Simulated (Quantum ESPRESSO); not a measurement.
# Quantum ESPRESSO run on YPt₂ (Fd-3m, 6 atoms in the cell): self-consistent single point

Level of theory: PBEsol, GBRV 1.5 ultrasoft (PBESOL) pseudopotentials (plane waves; Quantum ESPRESSO 7.5).

This input was run:

```fortran
&CONTROL
   calculation = 'scf'
   prefix = 'ypt2'
   outdir = './out'
   pseudo_dir = './'
   tprnfor = .true.
   tstress = .true.
/
&SYSTEM
   ibrav = 0
   nat = 6
   ntyp = 2
   ecutwfc = 40
   ecutrho = 320
   occupations = 'smearing'
   smearing = 'gaussian'
   degauss = 0.0073499
/
&ELECTRONS
   conv_thr = 1.0d-10
/
ATOMIC_SPECIES
Y     88.9058  y_pbesol_v1.4.uspp.F.UPF
Pt   195.0840  pt_pbesol_v1.4.uspp.F.UPF
ATOMIC_POSITIONS {crystal}
Y     0.500000000    0.500000000    0.500000000
Y     0.750000000    0.750000000    0.750000000
Pt    0.625000000    0.125000000    0.125000000
Pt    0.125000000    0.125000000    0.625000000
Pt    0.125000000    0.625000000    0.125000000
Pt    0.125000000    0.125000000    0.125000000
K_POINTS {automatic}
6 6 6  0 0 0
CELL_PARAMETERS {angstrom}
   0.000000000     3.825395000     3.825395000
   3.825395000     0.000000000     3.825395000
   3.825395000     3.825395000     0.000000000
```

Output, abridged:

```
     Message from routine setup:
     using ibrav=0 with symmetry is DISCOURAGED, use correct ibrav instead
     G-vector sticks info
     --------------------
     sticks:   dense  smooth     PW     G-vecs:    dense   smooth      PW
     Sum        2299    1159    349                72929    25821    4111

     bravais-lattice index     =            0
     lattice parameter (alat)  =      10.2233  a.u.
     unit-cell volume          =     755.5365 (a.u.)^3
     number of atoms/cell      =            6
     number of atomic types    =            2
     number of electrons       =        86.00
     number of Kohn-Sham states=           52
     kinetic-energy cutoff     =      40.0000  Ry
     charge density cutoff     =     320.0000  Ry
     scf convergence threshold =      1.0E-10
     mixing beta               =       0.7000
     number of iterations used =            8  plain     mixing
     Exchange-correlation= SLA  PW   PSX  PSC
                           (   1   4  10   8   0   0   0)

     crystal axes: (cart. coord. in units of alat)
               a(1) = (   0.000000   0.707107   0.707107 )
               a(2) = (   0.707107   0.000000   0.707107 )
               a(3) = (   0.707107   0.707107   0.000000 )

     reciprocal axes: (cart. coord. in units 2 pi/alat)
               b(1) = ( -0.707107  0.707107  0.707107 )
               b(2) = (  0.707107 -0.707107  0.707107 )
               b(3) = (  0.707107  0.707107 -0.707107 )

     ./y_pbesol_v1.4.uspp.F.UPF
     Pseudo is Ultrasoft + core correction, Zval = 11.0
     Using radial grid of  885 points,  6 beta functions with:
     Q(r) pseudized with  8 coefficients,  rinner =    1.200   1.200   1.200
                                                       1.200   1.200

     ./pt_pbesol_v1.4.uspp.F.UPF
     Pseudo is Ultrasoft + core correction, Zval = 16.0
     Using radial grid of  985 points,  6 beta functions with:
     Q(r) pseudized with  8 coefficients,  rinner =    1.300   1.300   1.300
                                                       1.300   1.300

     atomic species   valence    mass     pseudopotential
     Y                11.00    88.90580     Y ( 1.00)
     Pt               16.00   195.08400     Pt( 1.00)

     48 Sym. Ops., with inversion, found (24 have fractional translation)

   Cartesian axes

     site n.     atom                  positions (alat units)
         1        Y      tau(   1) = (   0.7071068   0.7071068   0.7071068  )
         2        Y      tau(   2) = (   1.0606602   1.0606602   1.0606602  )
         3        Pt     tau(   3) = (   0.1767767   0.5303301   0.5303301  )
         4        Pt     tau(   4) = (   0.5303301   0.5303301   0.1767767  )
         5        Pt     tau(   5) = (   0.5303301   0.1767767   0.5303301  )
         6        Pt     tau(   6) = (   0.1767767   0.1767767   0.1767767  )

     number of k points=    16  Gaussian smearing, width (Ry)=  0.0073
                       cart. coord. in units 2pi/alat
        k(    1) = (   0.0000000   0.0000000   0.0000000), wk =   0.0092593
        k(    2) = (   0.1178511   0.1178511  -0.1178511), wk =   0.0740741
        k(    3) = (   0.2357023   0.2357023  -0.2357023), wk =   0.0740741
   [... 13 lines left out ...]

     Dense  grid:    72929 G-vectors     FFT dimensions: (  60,  60,  60)

     Smooth grid:    25821 G-vectors     FFT dimensions: (  48,  48,  48)

     Initial potential from superposition of free atoms

     starting charge      83.9917, renormalised to      86.0000

     negative rho (up, down):  7.466E-01 0.000E+00

     Self-consistent Calculation

     iteration #  1     ecut=    40.00 Ry     beta= 0.70
     Davidson diagonalization with overlap
     ethr =  1.00E-02,  avg # of iterations =  2.0

     negative rho (up, down):  6.572E-01 0.000E+00

     total energy              =   -1020.93957938 Ry
     estimated scf accuracy    <      10.84199247 Ry

     iteration #  2     ecut=    40.00 Ry     beta= 0.70
     Davidson diagonalization with overlap
     ethr =  1.00E-02,  avg # of iterations =  4.3

     negative rho (up, down):  6.912E-01 0.000E+00

     total energy              =   -1026.74924748 Ry
     estimated scf accuracy    <      23.08931257 Ry

     iteration #  3     ecut=    40.00 Ry     beta= 0.70
     Davidson diagonalization with overlap
     ethr =  1.00E-02,  avg # of iterations =  2.2

     negative rho (up, down):  6.905E-01 0.000E+00

     total energy              =   -1028.19094579 Ry
     estimated scf accuracy    <       3.04609125 Ry

   [... 8 blocks of this kind left out ...]

     iteration # 12     ecut=    40.00 Ry     beta= 0.70
     Davidson diagonalization with overlap
     ethr =  2.41E-10,  avg # of iterations =  2.4

     negative rho (up, down):  6.903E-01 0.000E+00

     total energy              =   -1028.00771037 Ry
     estimated scf accuracy    <          2.0E-10 Ry

     iteration # 13     ecut=    40.00 Ry     beta= 0.70
     Davidson diagonalization with overlap
     c_bands:  1 eigenvalues not converged
     ethr =  2.33E-13,  avg # of iterations =  8.9

     negative rho (up, down):  6.903E-01 0.000E+00

     End of self-consistent calculation

          k = 0.0000 0.0000 0.0000 (  3215 PWs)   bands (ev):

   -35.2105 -34.9419 -34.9419 -34.9419 -34.8558 -34.8558 -34.6798 -34.6798
   -34.6798 -34.6563 -34.6563 -34.6563 -24.7850 -24.6697  -4.9532  -4.9532
    -4.9532  -4.6253  -4.6253  -4.6253   8.9885  11.4499  11.8702  11.8702
    11.8702  13.0394  13.0394  13.3686  13.3686  13.3686  16.0071  16.0071
    16.0071  16.1352  16.1352  16.1352  16.2136  16.2136  16.9521  16.9521
    17.5678  17.5678  17.5678  18.5364  18.5364  18.5364  18.5383  19.8998
    19.8998  19.8998  22.8825  22.8825

          k = 0.1179 0.1179-0.1179 (  3242 PWs)   bands (ev):

   -35.1894 -34.9367 -34.9327 -34.9327 -34.8504 -34.8504 -34.6920 -34.6920
   -34.6844 -34.6799 -34.6593 -34.6593 -24.7790 -24.6754  -4.9606  -4.9606
    -4.9492  -4.6342  -4.6167  -4.6167   9.2612  11.6426  11.9716  12.0066
    12.0066  13.1293  13.1293  13.2325  13.4450  13.4450  15.6084  15.6940
    15.6940  15.8248  15.8248  16.1118  16.1698  16.1698  16.9154  16.9490
    16.9490  17.6940  17.6940  17.8424  18.5363  18.8518  18.8518  19.7560
    19.7560  20.5846  22.6957  22.6957

   [... 14 blocks of this kind left out ...]

     the Fermi energy is    17.9291 ev

!    total energy              =   -1028.00771037 Ry
     estimated scf accuracy    <          5.3E-11 Ry
     smearing contrib. (-TS)   =      -0.00061154 Ry
     internal energy E=F+TS    =   -1028.00709883 Ry

     The total energy is F=E-TS. E is the sum of the following terms:
     one-electron contribution =    -210.41274762 Ry
     hartree contribution      =     164.71715885 Ry
     xc contribution           =    -281.22774564 Ry
     ewald contribution        =    -701.08376442 Ry

     convergence has been achieved in  13 iterations

     negative rho (up, down):  6.903E-01 0.000E+00

     Forces acting on atoms (cartesian axes, Ry/au):

     atom    1 type  1   force =     0.00000000    0.00000000    0.00000000
   [... zero for the other atoms too ...]

     Total force =     0.000000     Total SCF correction =     0.000000

     negative rho (up, down):  6.903E-01 0.000E+00
          total   stress  (Ry/bohr**3)                   (kbar)     P=      -46.64
  -0.00031704  -0.00000000  -0.00000000          -46.64       -0.00       -0.00
  -0.00000000  -0.00031704  -0.00000000           -0.00      -46.64       -0.00
  -0.00000000  -0.00000000  -0.00031704           -0.00       -0.00      -46.64

   JOB DONE.
```

The run converged in 13 iterations.

The starting cell comes from a database of computed structures (which also holds hypothetical and non-ambient phases and stackings), without a prior relaxation at this level. Spin-orbit coupling is off. Spin polarisation is off. With a pressure of about -5 GPa the cell is away from its equilibrium volume at this level.

Cost on one core of a shared machine: roughly 60 s.
